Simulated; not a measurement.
End structure of the (101) surface of beta Mo2N in its 1x1 cell (cut with top plane Mo, bottom plane Mo), outermost plane spacing 0.86 Å in the ideal cut (one of several cuts of this face), with 2 Mo a cell over the bulk's ratio:

```xyz
20
Lattice="4.2535 0.0000 0.0000 2.1267 4.5432 0.0000 0.0000 0.0000 28.5000" Properties=species:S:1:pos:R:3 pbc="T T T"
Mo     4.2538     3.5116     8.2856
Mo     2.1269     4.4597     9.2857
Mo     2.1266     1.5207     9.9772
N      4.2533     1.9325     9.4055
N      2.1270     3.3381    10.9713
Mo     4.2538     3.3304    11.0161
Mo     4.2535     0.6423    11.9821
Mo     2.1266     2.2124    12.7605
Mo     4.2528     4.0350    13.7473
N      2.1261     4.0719    13.7421
N      2.1272     1.3758    14.7579
Mo     4.2540     1.4127    14.7527
Mo     2.1268     3.2353    15.7395
Mo     2.1266     0.2622    16.5179
Mo     4.2531     2.1173    17.4839
N      2.1265     2.1096    17.5287
N      4.2538     3.5152    19.0945
Mo     2.1270     3.9270    18.5228
Mo     2.1266     0.9881    19.2143
Mo     4.2532     1.9361    20.2144
```

Model: 20-atom slab, Mo14N6, 12.1 Å thick at the start, 10x8x1 mesh, Fermi-Dirac 0.1 eV, dipole correction, single point; on the structure that PBE left under its start's symmetry; no spin, no spin-orbit, no U.

Question: Predict the work function of the top face from r2SCAN, at the PBE geometry.

Answer: 3.52 eV
